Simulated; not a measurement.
Substrate model: C(111) 1x1 surface, 12 top atoms, 3 bilayers, bottom bilayer H-capped and fixed, every top atom capped by H; cell 7.5 x 8.7 Å; about 5 Å thick over the host's atoms, 36 atoms held. Computed with PBE-D3(BJ) (plane waves to 420 eV, PAW). k mesh 2 x 1 x 1. The slab states were run without spin polarisation. Slab thickness, cell and mesh are as stated and are not converged limits. No zero-point or entropy terms are included. Each state was relaxed from one prepared geometry.

End state of this step: TMA exchanges a ligand with a surface C-H group and alkane forms. Atoms near the product:

```
atom    x (Å)   y (Å)   z (Å)
------  -----  ------  ------
H(14)   7.547   0.000   7.817
H(30)   7.519   4.359   7.811
C(33)   3.772   2.174   6.706
H(46)   2.511  -0.003   7.816
H(47)   3.781   2.167   7.821
H(62)   4.122   1.189  10.165
C(64)   5.031  -0.004   6.709
C(65)   6.288   2.175   6.709
H(78)   5.032  -0.008   7.816
H(79)   6.287   2.175   7.815
H(94)   5.054   4.345   7.811
Al(a0)  2.522   4.368   8.823
C(a1)   5.075   1.567  10.552
H(a2)   5.891   0.930  10.194
H(a3)   5.236   2.593  10.204
H(a4)   5.054   1.556  11.648
C(a5)   3.762   5.378   9.995
H(a6)   4.754   5.631   9.601
H(a7)   3.280   6.331  10.276
H(a8)   3.901   4.817  10.933
C(a9)   1.253   3.413  10.008
H(a10)  0.999   4.070  10.855
H(a11)  0.317   3.040   9.578
H(a12)  1.776   2.546  10.449
```

**Question.** What energy does it take to move CH4 into the gas, one a cell, with the surface relaxed behind it, and what are its closest contacts before it leaves?

**Answer.** 0.19 eV. Its closest contacts to the rest of the cell: H(62)...H(47) 2.56 Å, H(a3)...H(79) 2.64 Å, H(a3)...H(a8) 2.69 Å.

Here TMA is trimethylaluminium monomer, Al(CH3)3.
